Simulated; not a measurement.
Start of a relaxation of (SiC)18/(GaN)2 zinc blende (110) superlattice on SiC (GaN held in this type, which need not be the stable form):

```yaml
crystal:
  lattice:
    - [3.09705, 0.00000, 0.00000]
    - [0.00000, 4.37979, 0.00000]
    - [0.00000, 0.00000, 31.17490]
  atoms:
    - { symbol: Si, position: [0.00000, 0.00000, 0.00000] }
    - { symbol: C, position: [0.50000, 0.25000, 0.00000] }
    - { symbol: Si, position: [0.50000, 0.50000, 0.04967] }
    - { symbol: C, position: [0.00000, 0.75000, 0.04967] }
    - { symbol: Si, position: [0.00000, 0.00000, 0.09934] }
    - { symbol: C, position: [0.50000, 0.25000, 0.09934] }
    - { symbol: Si, position: [0.50000, 0.50000, 0.14902] }
    - { symbol: C, position: [0.00000, 0.75000, 0.14902] }
    - { symbol: Si, position: [0.00000, 0.00000, 0.19869] }
    - { symbol: C, position: [0.50000, 0.25000, 0.19869] }
    - { symbol: Si, position: [0.50000, 0.50000, 0.24836] }
    - { symbol: C, position: [0.00000, 0.75000, 0.24836] }
    - { symbol: Si, position: [0.00000, 0.00000, 0.29803] }
    - { symbol: C, position: [0.50000, 0.25000, 0.29803] }
    - { symbol: Si, position: [0.50000, 0.50000, 0.34771] }
    - { symbol: C, position: [0.00000, 0.75000, 0.34771] }
    - { symbol: Si, position: [0.00000, 0.00000, 0.39738] }
    - { symbol: C, position: [0.50000, 0.25000, 0.39738] }
    - { symbol: Si, position: [0.50000, 0.50000, 0.44705] }
    - { symbol: C, position: [0.00000, 0.75000, 0.44705] }
    - { symbol: Si, position: [0.00000, 0.00000, 0.49672] }
    - { symbol: C, position: [0.50000, 0.25000, 0.49672] }
    - { symbol: Si, position: [0.50000, 0.50000, 0.54639] }
    - { symbol: C, position: [0.00000, 0.75000, 0.54639] }
    - { symbol: Si, position: [0.00000, 0.00000, 0.59607] }
    - { symbol: C, position: [0.50000, 0.25000, 0.59607] }
    - { symbol: Si, position: [0.50000, 0.50000, 0.64574] }
    - { symbol: C, position: [0.00000, 0.75000, 0.64574] }
    - { symbol: Si, position: [0.00000, 0.00000, 0.69541] }
    - { symbol: C, position: [0.50000, 0.25000, 0.69541] }
    - { symbol: Si, position: [0.50000, 0.50000, 0.74508] }
    - { symbol: C, position: [0.00000, 0.75000, 0.74508] }
    - { symbol: Si, position: [0.00000, 0.00000, 0.79476] }
    - { symbol: C, position: [0.50000, 0.25000, 0.79476] }
    - { symbol: Si, position: [0.50000, 0.50000, 0.84443] }
    - { symbol: C, position: [0.00000, 0.75000, 0.84443] }
    - { symbol: Ga, position: [0.00000, 0.00000, 0.89574] }
    - { symbol: N, position: [0.50000, 0.25000, 0.89574] }
    - { symbol: Ga, position: [0.50000, 0.50000, 0.94869] }
    - { symbol: N, position: [0.00000, 0.75000, 0.94869] }
```

Method: PBE (plane waves to 420 eV, PAW). Scalar-relativistic, without spin–orbit coupling. Its k-point mesh 8×6×1, Fermi–Dirac width 0.01 eV.

Held fixed: cell quantities a, b, angles; free forces relaxed under 0.02 eV/Å.

What does it relax into, and how much energy is released?

The energy falls by 0.579 eV, and the end has space group Pmn2_1, which the start had and the run cannot lower.

```yaml
crystal:
  lattice:
    - [3.09705, 0.00000, 0.00000]
    - [0.00000, 4.37979, 0.00000]
    - [0.00000, 0.00000, 31.10618]
  atoms:
    - { symbol: Si, position: [0.00000, 0.00533, 0.99949] }
    - { symbol: C, position: [0.50000, 0.24275, 0.00031] }
    - { symbol: Si, position: [0.50000, 0.49670, 0.04909] }
    - { symbol: C, position: [0.00000, 0.74607, 0.04837] }
    - { symbol: Si, position: [0.00000, 0.99679, 0.09850] }
    - { symbol: C, position: [0.50000, 0.24669, 0.09882] }
    - { symbol: Si, position: [0.50000, 0.49634, 0.14849] }
    - { symbol: C, position: [0.00000, 0.74642, 0.14831] }
    - { symbol: Si, position: [0.00000, 0.99655, 0.19815] }
    - { symbol: C, position: [0.50000, 0.24651, 0.19825] }
    - { symbol: Si, position: [0.50000, 0.49647, 0.24800] }
    - { symbol: C, position: [0.00000, 0.74648, 0.24795] }
    - { symbol: Si, position: [0.00000, 0.99651, 0.29775] }
    - { symbol: C, position: [0.50000, 0.24649, 0.29777] }
    - { symbol: Si, position: [0.50000, 0.49648, 0.34755] }
    - { symbol: C, position: [0.00000, 0.74648, 0.34753] }
    - { symbol: Si, position: [0.00000, 0.99649, 0.39732] }
    - { symbol: C, position: [0.50000, 0.24648, 0.39733] }
    - { symbol: Si, position: [0.50000, 0.49649, 0.44711] }
    - { symbol: C, position: [0.00000, 0.74648, 0.44710] }
    - { symbol: Si, position: [0.00000, 0.99648, 0.49688] }
    - { symbol: C, position: [0.50000, 0.24648, 0.49690] }
    - { symbol: Si, position: [0.50000, 0.49651, 0.54668] }
    - { symbol: C, position: [0.00000, 0.74649, 0.54665] }
    - { symbol: Si, position: [0.00000, 0.99647, 0.59643] }
    - { symbol: C, position: [0.50000, 0.24648, 0.59648] }
    - { symbol: Si, position: [0.50000, 0.49655, 0.64628] }
    - { symbol: C, position: [0.00000, 0.74651, 0.64618] }
    - { symbol: Si, position: [0.00000, 0.99634, 0.69594] }
    - { symbol: C, position: [0.50000, 0.24642, 0.69612] }
    - { symbol: Si, position: [0.50000, 0.49679, 0.74593] }
    - { symbol: C, position: [0.00000, 0.74669, 0.74561] }
    - { symbol: Si, position: [0.00000, 0.99670, 0.79534] }
    - { symbol: C, position: [0.50000, 0.24607, 0.79606] }
    - { symbol: Si, position: [0.50000, 0.50533, 0.84494] }
    - { symbol: C, position: [0.00000, 0.74275, 0.84412] }
    - { symbol: Ga, position: [0.00000, 0.01589, 0.89525] }
    - { symbol: N, position: [0.50000, 0.29209, 0.89416] }
    - { symbol: Ga, position: [0.50000, 0.51589, 0.94917] }
    - { symbol: N, position: [0.00000, 0.79209, 0.95027] }
```
